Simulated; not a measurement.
A run: Ir with a change (biaxial strain −1.51 %, plane normal [001]); PBE, no spin-orbit coupling.

Input:

Input:
```yaml
crystal:
  lattice:
    - [2.6957721519, 0, 0]
    - [0, 2.6957721519, 0]
    - [1.3478860759, -1.3478860759, 1.9500361152]
  atoms:
    - { symbol: Ir, position: [0, 0, 0] }
basis: { ecutwfc: 420, ecutrho_ratio: 4, xc_grid: 2, fft_grid_basis: typed }
kpoints: { mp_grid: { grid: [21, 21, 21] } }
hamiltonian:
  xc: pbe
  dispersion: none
  pseudopotentials: { kind: paw }
scf: { occupations: { method: fermi_dirac, width: 0.05 } }
relax: { f_tol: 0.005, max_steps: 50, cell: { stress_tol: 0.01, fix: [a, b, gamma] } }
output: { forces: true, stress: true }
checkpoint: { write: state.ck, write_every: 1000 }
```

Output (explanatory and most iteration lines left out):

```
Relaxation: its limit of steps is 50 (relax.max_steps)
Pseudopotential: Ir, paw, valence charge 17
Crystal: 1 atoms, lattice volume = 14.171 Å³
Basis set: ecut = 420 eV, 283 PW (Γ), exchange–correlation on 40×40×40 points (8 copies of the dense FFT grid, shifted against one another)
Bands: 13, of which v1, the nominal top of the filled ones, is band 9 counted from 1 (8 counted from 0)
Symmetry: 16 space group operations
Space group: I4/mmm (ITA 139), of the structure as read, at distance tolerance 2.4e-5 Å
k-points: 726 of 9261
Functional: x = pbe(κ = 0.804, μ = 0.2195149727645171), c = pbe(β = 0.06672455060314922)
SCF iter   1: F=—  HF=-11935.298248 eV  |F-HF|=—  |Δ(HF+E_count)|=         —  Δρ=3.99e-3  dr2=3.35e-4  ethr=1.77e-3  ⟨swp⟩=5.1  Hψ=48319  notcnv=0
SCF iter   2: F=—  HF=-11935.298866 eV  |F-HF|=—  |Δ(HF+E_count)|=   6.18e-4  Δρ=2.05e-3  dr2=8.53e-5  ethr=1.97e-6  ⟨swp⟩=2.2  Hψ=19082  notcnv=0
SCF 1 converged in 6 iterations: F = -11935.299154 eV  dr2 = 2.70e-11
relax step   1: F+E_penalty+E_count = -11935.29915357 eV  Δ(F+E_penalty+E_count) = +0.000e0 eV  max|allowed force component| = 0.000e0 eV/Å  Δτ_max = 0.0000 Å  P = +8.562 GPa  Ω = 14.171 Å³  fix = [a, b, gamma]  reactions: a +11.521, b +11.521 GPa  (6 SCF iters, dr2 threshold 1.00e-7 eV, accepted)
[... steps on the carried basis left out ...]
relax step   4: F+E_penalty+E_count = -11935.29962066 eV  Δ(F+E_penalty+E_count) = -9.766e-7 eV  max|allowed force component| = 0.000e0 eV/Å  Δτ_max = 0.0000 Å  P = +6.958 GPa  Ω = 14.232 Å³  energy of the carried Pulay correction = -3.297e-5 eV  fix = [a, b, gamma]  reactions: a +10.438, b +10.438 GPa  (2 SCF iters, dr2 threshold 8.54e-9 eV, accepted)
Crystal: 1 atoms, lattice volume = 14.232 Å³
SCF iter   1: F=—  HF=-11935.299650 eV  |F-HF|=—  |Δ(HF+E_count)|=         —  Δρ=1.05e-4  dr2=3.82e-8  ethr=5.27e-8  ⟨swp⟩=3.0  Hψ=72613  notcnv=0
SCF iter   2: F=—  HF=-11935.299650 eV  |F-HF|=—  |Δ(HF+E_count)|=   1.97e-7  Δρ=5.24e-5  dr2=9.05e-9  ethr=2.25e-10  ⟨swp⟩=1.9  Hψ=12084  notcnv=0
SCF 5 converged in 5 iterations: F = -11935.299651 eV  dr2 = 1.23e-13
SCF converged after 5 iterations
Free energy (F): -11935.299651 eV
Internal energy: -11935.291566 eV  (E = F + TS)
E sigma→0 (E₀):  -11935.295608 eV
Entropy (-TS):   -0.008085 eV (-8.085 meV/atom)
Fermi energy:    25.647847 eV
--- Forces (eV/Å), atoms counted from 1 ---
  atom   1  Ir     0.00000000    -0.00000000     0.00000000
--- Stress (GPa, compression-positive) ---
       10.435248       0.000000       0.000000
        0.000000      10.435248      -0.000000
        0.000000      -0.000000      -0.006836
  P = ⅓ Tr σ = 6.9546 GPa (69.546 kbar)
--- Relaxed structure (4 steps of the walk, 3 accepted, 1 SCFs on fresh bases) ---
  cell:  # Å, volume = 14.2322 Å³
    - [2.6957721519, 2.21543101722208e-22, 3.456054576492845e-11]
    - [2.2154091597573914e-22, 2.6957721519, -3.456054513162962e-11]
    - [1.3478860759248925, -1.3478860759248925, 1.9584240092909693]
  atoms:
    - { symbol: Ir, position: [0.0, 0.0, 0.0] }
```

Relaxations keep the symmetry of their start, so a distortion to a lower symmetry or another phase is not found.
